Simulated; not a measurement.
Step 5 of a relaxation of a melt-quenched model of amorphous Si45N60. It is a model cell: composition and starting density were chosen by hand, and all elements were melted together.

```
N4Si3
1.0
   10.26393     0.08893     0.06554
    0.08893    10.40168    -0.02509
    0.06554    -0.02509    10.81421
Si N
45 60
Cartesian
  2.53809   0.24426   8.11652
  5.86880   7.90293   5.17348
  1.21812   3.45679   3.57690
  8.42844   3.72933   3.80831
  8.07854   5.85023   5.44498
  4.71121   2.66872   7.51783
  8.33867   5.34582   8.12577
  7.38267   2.95407   6.56657
  0.06421   2.50444   6.23813
  9.20486   0.56518   5.25661
  8.90175   9.49554   1.46776
  3.85131   2.82569  10.42985
  4.05325   9.87976  10.49818
  5.12946  10.01719   2.26115
  8.52149   1.23759  10.52319
  5.95853   0.36629   5.92976
  2.88212   5.43539  10.02320
  0.41312   8.99726   3.47078
  1.39534   8.52092   5.82235
  6.68145   3.04984   9.68272
  4.18084   8.76130   7.40493
  6.63101   7.94391   0.70792
  1.65602   7.66293  10.25459
  6.94145   1.84469   1.72959
  0.87379  10.14977   0.08754
 10.07386   6.01070  10.61077
  1.71837   6.35888   2.28485
  8.24930   4.11478   0.90645
  2.05007   3.34270   8.13399
  0.80283   5.20674   6.24634
  3.55198   3.93536   2.56168
  9.40210   3.15279   9.08848
  5.34660   4.69349   5.18146
  5.30741   5.80396   8.03973
  3.24421   8.78046   3.30297
  2.58365   1.13881   1.67070
  8.80340   8.54596   9.52493
  8.50094   8.78821   6.23053
  9.89954   0.30154   8.12962
  4.90074   6.92508   2.89412
  2.63215   6.42566   7.38350
  9.95143   1.39676   2.41855
  9.02794   6.64622   2.55964
  4.52750   1.95956   3.81221
  5.41816   5.22271   0.33563
  1.96354   8.99772   4.29381
  5.38817   9.29063   0.71846
  7.07546   4.27036   5.34335
  9.97616   3.04236   3.00975
  6.91982   6.14366   7.82806
  9.16029   2.91004  -0.00414
  9.51982   5.03905   9.35016
  5.25634   6.34300   4.53077
  2.37018   9.10497  -0.00212
  9.31895   5.51447   6.62788
  1.63023   6.16016   0.47693
  4.66898   3.73539   3.89834
  6.92528   4.42129  10.71018
  5.14210   8.63284   3.51301
  2.26912   6.70381   9.01331
  3.41901  10.17409   2.37145
  2.52879   9.27233   6.95427
  7.97003   8.12146   1.98834
 10.19171   7.65305  10.14022
  7.73721  10.26321   5.56745
  4.62397   5.67271   9.72714
  0.97817   1.21405   1.14073
  9.98944   8.87255   5.35381
 10.05666   0.41138   3.80682
  5.06526   2.89575   9.19859
  4.13773   9.88160   8.77095
  4.63632   0.97218   5.08599
  0.39231   3.04882   7.82968
  5.47105   9.14285   6.33682
  5.60725   1.21865   2.58672
  3.54858   1.23391   0.21182
  8.72711   2.47276   5.43992
  0.91356   3.68403   5.24308
  9.25106   9.96537  10.58530
  8.56632   5.51568   3.81974
  9.15087   5.56599   1.20771
  3.04326   1.95309   7.65887
  0.09882   0.78660   6.47267
  7.37924   7.86900  10.02687
  2.49699   3.74087   9.77208
  7.79529   3.58732   8.19643
  7.52155   7.51182   5.51462
  7.47972   3.37888   2.34855
  6.86327   1.68973  10.79039
  5.76321   6.51793   1.44963
  2.82156   2.34501   2.95054
  0.33378   7.12768   2.96077
  2.06562   4.76669   2.85906
  1.07539   0.17450   9.08751
  8.36870   0.82436   1.81387
  3.21100   7.19635   2.59320
  2.18101   4.78542   7.23785
  8.86758   1.42715   8.85270
  0.28571   9.30149   1.70480
  9.06498   9.13921   7.89361
  4.89693   4.34433   6.87900
  4.26072   7.01755   7.29048
  4.23107   4.01793   0.97225
  1.52643   6.82712   6.12444
  6.16490   1.79253   6.96039
```

Level of theory: PBE, scalar-relativistic without spin-orbit coupling (plane waves to 420 eV, PAW). Sampling: the zone centre alone; Fermi-Dirac width 0.02 eV; no spin polarisation.

Task: What forces act on the atoms?

Result: 
| atom | Fx | Fy | Fz |
|---|---|---|---|
| Si1 | -0.02 | 0.00 | 0.02 |
| Si2 | -0.01 | -0.03 | 0.00 |
| Si3 | 0.03 | 0.02 | 0.03 |
| Si4 | 0.01 | -0.03 | 0.03 |
| Si5 | 0.01 | -0.02 | 0.00 |
| Si6 | 0.05 | -0.06 | -0.09 |
| Si7 | -0.09 | 0.02 | -0.08 |
| Si8 | -0.01 | 0.01 | 0.07 |
| Si9 | 0.08 | -0.06 | 0.04 |
| Si10 | 0.03 | -0.03 | -0.02 |
| Si11 | 0.08 | -0.01 | -0.03 |
| Si12 | -0.01 | 0.02 | -0.10 |
| Si13 | 0.02 | 0.00 | 0.01 |
| Si14 | -0.01 | 0.00 | 0.07 |
| Si15 | 0.02 | 0.02 | 0.00 |
| Si16 | 0.00 | 0.10 | 0.03 |
| Si17 | -0.02 | -0.01 | -0.07 |
| Si18 | -0.04 | 0.00 | -0.01 |
| Si19 | 0.04 | 0.02 | 0.03 |
| Si20 | -0.03 | 0.03 | -0.06 |
| Si21 | 0.03 | 0.03 | -0.05 |
| Si22 | 0.01 | -0.02 | -0.01 |
| Si23 | 0.01 | 0.00 | -0.01 |
| Si24 | 0.00 | -0.01 | 0.02 |
| Si25 | -0.01 | -0.04 | 0.01 |
| Si26 | 0.03 | 0.00 | -0.01 |
| Si27 | -0.05 | 0.04 | 0.06 |
| Si28 | -0.03 | 0.01 | -0.01 |
| Si29 | -0.03 | -0.03 | 0.09 |
| Si30 | -0.07 | 0.01 | 0.00 |
| Si31 | 0.00 | -0.02 | 0.02 |
| Si32 | -0.01 | 0.08 | 0.00 |
| Si33 | 0.07 | 0.02 | 0.05 |
| Si34 | 0.06 | -0.03 | -0.06 |
| Si35 | 0.03 | 0.03 | 0.04 |
| Si36 | -0.01 | -0.06 | 0.06 |
| Si37 | 0.00 | -0.02 | -0.01 |
| Si38 | -0.08 | -0.01 | 0.02 |
| Si39 | 0.00 | 0.02 | -0.01 |
| Si40 | -0.02 | -0.02 | 0.00 |
| Si41 | 0.02 | -0.01 | 0.00 |
| Si42 | -0.06 | -0.01 | 0.05 |
| Si43 | 0.02 | 0.05 | -0.01 |
| Si44 | -0.01 | 0.05 | 0.27 |
| Si45 | 0.02 | 0.02 | -0.01 |
| N46 | 0.03 | -0.04 | -0.04 |
| N47 | -0.02 | -0.04 | -0.01 |
| N48 | -0.13 | 0.14 | 0.07 |
| N49 | 0.03 | -0.02 | -0.01 |
| N50 | 0.00 | -0.02 | 0.05 |
| N51 | 0.01 | -0.03 | 0.00 |
| N52 | 0.02 | 0.03 | 0.08 |
| N53 | 0.00 | 0.00 | 0.02 |
| N54 | -0.02 | -0.02 | -0.01 |
| N55 | -0.04 | 0.03 | -0.01 |
| N56 | 0.03 | -0.02 | -0.01 |
| N57 | -0.05 | 0.03 | -0.07 |
| N58 | 0.02 | 0.00 | -0.01 |
| N59 | 0.00 | -0.06 | -0.08 |
| N60 | -0.04 | 0.04 | -0.02 |
| N61 | -0.04 | -0.10 | -0.07 |
| N62 | -0.01 | -0.01 | 0.06 |
| N63 | 0.01 | -0.04 | 0.01 |
| N64 | 0.00 | 0.03 | -0.03 |
| N65 | 0.04 | -0.02 | 0.02 |
| N66 | 0.00 | 0.02 | 0.03 |
| N67 | 0.01 | -0.02 | -0.01 |
| N68 | -0.01 | 0.02 | 0.00 |
| N69 | 0.05 | -0.03 | -0.06 |
| N70 | 0.06 | 0.00 | 0.10 |
| N71 | -0.04 | 0.00 | -0.02 |
| N72 | -0.12 | -0.17 | -0.25 |
| N73 | 0.00 | -0.05 | -0.06 |
| N74 | 0.05 | -0.05 | 0.04 |
| N75 | -0.03 | 0.06 | 0.00 |
| N76 | -0.02 | 0.00 | -0.01 |
| N77 | 0.04 | -0.05 | -0.06 |
| N78 | 0.00 | 0.02 | -0.07 |
| N79 | 0.02 | 0.04 | 0.01 |
| N80 | 0.05 | 0.03 | 0.00 |
| N81 | 0.00 | 0.01 | 0.02 |
| N82 | 0.04 | -0.01 | -0.02 |
| N83 | -0.07 | 0.02 | 0.01 |
| N84 | 0.04 | 0.06 | 0.02 |
| N85 | -0.02 | -0.02 | 0.03 |
| N86 | 0.01 | -0.01 | 0.02 |
| N87 | 0.00 | -0.02 | -0.05 |
| N88 | 0.02 | -0.02 | -0.03 |
| N89 | -0.03 | -0.05 | 0.05 |
| N90 | -0.04 | 0.03 | 0.02 |
| N91 | 0.10 | -0.01 | 0.04 |
| N92 | -0.02 | 0.03 | 0.00 |
| N93 | 0.03 | 0.05 | -0.04 |
| N94 | 0.03 | -0.01 | -0.01 |
| N95 | 0.02 | -0.01 | -0.06 |
| N96 | 0.00 | 0.02 | -0.01 |
| N97 | 0.07 | 0.02 | 0.03 |
| N98 | -0.02 | -0.01 | -0.01 |
| N99 | -0.02 | 0.02 | -0.01 |
| N100 | 0.02 | -0.04 | 0.00 |
| N101 | -0.01 | -0.02 | 0.01 |
| N102 | -0.01 | -0.02 | 0.01 |
| N103 | 0.00 | 0.02 | 0.03 |
| N104 | -0.01 | 0.01 | 0.03 |
| N105 | -0.14 | 0.18 | -0.08 |
(forces in eV/Å)
